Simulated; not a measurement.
For Bi4Te3 (R-3m, No. 166, 7 atoms in the cell; start COD 9011203), PBE (PAW) gives:

| Quantity | Value |
|---|---|
| lattice parameter a | 4.507 Å |
| lattice parameter c | 43.002 Å |
| cohesive energy | 2.65 eV/atom |

### Question
What does r²SCAN+rVV10 (PAW) give for the same quantities?

### Answer

- lattice constant a: 4.448 Å (shrinks by 1.3 %)
- lattice parameter c: 42.734 Å (shrinks by 0.6 %)
- cohesive energy: 2.72 eV/atom (grows by 0.07 eV/atom)

Changes are worked out from the printed values.

Unless a cell is named, each level is at its own relaxed cell (PBE 36.03, r²SCAN+rVV10 34.87 Å³/atom).

Levels without +SOC leave out spin–orbit coupling, which shifts energies and cells of such heavy elements.

Spin–orbit coupling is included only where a level's name says +SOC; with heavier elements it mostly lowers gaps and can invert bands.

Caveats: the relaxation could not lower the start's symmetry, so the cell can be a saddle point above a distorted one (PBE, r²SCAN+rVV10). The program's density-functional and Hartree–Fock values are scalar-relativistic unless marked +SOC, with PAW data made under PBE.
